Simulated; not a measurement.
A structure of (Hf,Ta)N alloy cell HfTaN2 (rock salt start) off equilibrium:

```xyz
16
Lattice="0.0000 4.4767 4.4767 4.4767 0.0000 4.4767 4.4767 4.4767 0.0000" Properties=species:S:1:pos:R:3 pbc="T T T"
Ta     0.0000     0.0000     0.0000
Hf     2.2384     2.2384     0.0000
Ta     2.2384     0.0000     2.2384
Ta     4.4767     2.2384     2.2384
Hf     0.0000     2.2384     2.2384
Hf     2.2384     4.4767     2.2384
Ta     2.2384     2.2384     4.4767
Hf     4.4767     4.4767     4.4767
N      2.2534     2.2234     2.2534
N      4.4917     4.4618     2.2234
N      4.4618     2.2234     4.4617
N      6.7301     4.4917     4.4617
N      2.2234     4.4618     4.4917
N      4.4917     6.7301     4.4917
N      4.4618     4.4917     6.7301
N      6.7001     6.7301     6.7001
```

Method: PBE (plane waves to 420 eV, PAW). Spin–orbit coupling is left out; the runs are not spin-polarised. Its k-point mesh 5×5×5, Fermi–Dirac width 0.05 eV.

Problem. What forces act on the atoms (eV/Å, in the order given), and what is the pressure?

Solution. 
```json
[
 {"atom": "Ta1", "Fx": "0.000", "Fy": "0.000", "Fz": "0.000"},
 {"atom": "Hf2", "Fx": "0.000", "Fy": "0.000", "Fz": "0.000"},
 {"atom": "Ta3", "Fx": "0.000", "Fy": "0.000", "Fz": "0.000"},
 {"atom": "Ta4", "Fx": "0.000", "Fy": "0.000", "Fz": "0.000"},
 {"atom": "Hf5", "Fx": "0.000", "Fy": "0.000", "Fz": "0.000"},
 {"atom": "Hf6", "Fx": "0.000", "Fy": "0.000", "Fz": "0.000"},
 {"atom": "Ta7", "Fx": "0.000", "Fy": "0.000", "Fz": "0.000"},
 {"atom": "Hf8", "Fx": "0.000", "Fy": "0.000", "Fz": "0.000"},
 {"atom": "N9", "Fx": "-0.077", "Fy": "0.077", "Fz": "-0.077"},
 {"atom": "N10", "Fx": "-0.077", "Fy": "0.077", "Fz": "0.077"},
 {"atom": "N11", "Fx": "0.077", "Fy": "0.077", "Fz": "0.077"},
 {"atom": "N12", "Fx": "-0.077", "Fy": "-0.077", "Fz": "0.077"},
 {"atom": "N13", "Fx": "0.077", "Fy": "0.077", "Fz": "-0.077"},
 {"atom": "N14", "Fx": "-0.077", "Fy": "-0.077", "Fz": "-0.077"},
 {"atom": "N15", "Fx": "0.077", "Fy": "-0.077", "Fz": "-0.077"},
 {"atom": "N16", "Fx": "0.077", "Fy": "-0.077", "Fz": "0.077"}
]
```

Pressure: 0.41 GPa.
